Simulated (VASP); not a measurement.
LiH: energy against strain

LiH (rock salt, Fm-3m, 7.856 Å³/atom and stress up to 0.03 GPa in the relaxed cell, cube axes along x, y and z) under a strain ε along a cube axis (axis z), the other axes held. PBEsol in VASP (plane waves, PAW), 600 eV, 14×14×14 Γ-centred mesh, Gaussian smearing 0.05 eV; ions are relaxed, or left where forces stay under 0.02 eV/Å, within the symmetry of each cell. Against the start cell, which lies near the measured one, the relaxed cell differs by -7.5 % in volume; the values below rest on it.

Here s stands for strain and y for E less E0.

| strain (%) | E less E0 (meV/atom) |
|---|---|
| -3.00 | ? |
| -1.50 | 0.69 |
| -1.00 | 0.33 |
| -0.50 | 0.10 |
| 0.00 | 0.00 |
| 0.50 | 0.00 |
| 1.00 | 0.12 |
| 1.50 | 0.33 |

Fit y of the 7 rows that show it with a parabola. Least squares gives y = -0.004 - 0.1143·s + 0.2286·s². Residuals (row less fit): 0.008, -0.009, -0.010, 0.004, 0.004, 0.010, -0.009; standard error 0.011 (degrees of freedom: 4). Twice the quadratic coefficient over the volume, 2 × 0.2286 meV × 10⁴ × 0.1602 / 7.856 Å³, is the elastic constant C11 = 93 ± 2 GPa (± standard error of the fit, which holds the terms cut off). The linear term, which puts the minimum at a small positive strain, is larger than the small stress of the relaxed cell allows: it is mostly an artefact of the plane-wave basis, which changes with the cell at a fixed cutoff (Pulay stress), and not a property of LiH.

**Question.** Estimate the missing y (s = -3.00); what did the run itself give?

**Answer.** y = -0.004 - 0.1143 × (-3.0) + 0.2286 × (-3.0)² = 2.396 meV/atom. The calculation gives 2.53 meV/atom, 0.134 meV/atom above the prediction (5.3 % of the range of y in the table). The row lies outside the fitted rows, so this is an extrapolation. From the scatter of the fitted rows alone, a prediction at this place has a standard error of 0.041 meV/atom, so the miss is 3.3 times that.

A polynomial of degree 3 through the 12 other runs of the series gives 2.52 there, so most of the miss is curvature that the fit leaves out. Rows are the converged runs of the series near zero and its far end, less any whose ions stayed unrelaxed beside relaxed ones; series whose fitted rows scatter by over a few per cent of the range, as at a crossing or softening among them, aren't shown in this form. Most that stay on the fit to the last digits aren't either.
